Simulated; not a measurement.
Results of rVV10 (PAW) for NiAs-type NiAs.

Run with plane-wave cutoff 520 eV, 18×18×12 k mesh (along the axes of the cell as run), Fermi–Dirac smearing 0.05 eV, no spin polarisation, scalar-relativistic PAW data made under PBE.

Response to compression and expansion:

Shape and atoms are relaxed at each volume.

```
V (Å³/atom)  P (GPa)  c (Å)  a (Å)
-----------  -------  -----  -----
14.417          5.48  5.028  3.639
14.717          2.59  5.060  3.665
15.018          0.01  5.094  3.690
15.318         -2.29  5.127  3.715
15.618         -4.35  5.157  3.740
```

Note: the bulk modulus comes from volumes at which shape and atoms were relaxed.
